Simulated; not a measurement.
Given:

```
CELL_PARAMETERS angstrom
      3.88758     0.00000     0.00000
      0.00000     3.88758     0.00000
      1.94379    -1.94379     2.69032
ATOMIC_POSITIONS crystal
  Zn 0.00000 0.00000 0.00000
  S  0.75000 0.75000 0.50000
```

No spin polarisation.

The values are results of PBE, spin-orbit coupling left out, not measurements. Γ-centred 10×10×10 mesh, Fermi–Dirac width 0.05 eV.

Question: Predict the mean in-plane stress (compression positive).

Answer: -0.9 GPa.

Question: Predict the electron mass.

Answer: 0.17 mₑ (at Γ).

Question: Predict the valence-band top at Γ (three highest levels, from the VBM).

Answer: 0.00, -0.07, -0.07 eV.

The levels and masses belong to the bands next to the band gap. The cells carry an imposed strain or load. Effective masses come from finite differences of ±0.01 Å⁻¹. Stability against distortions was not tested. The cell was made from ZnS in the zinc blende structure (space group F-43m, No. 216) by this change: biaxial strain +1.00 %, plane normal [001], relaxed out of plane.
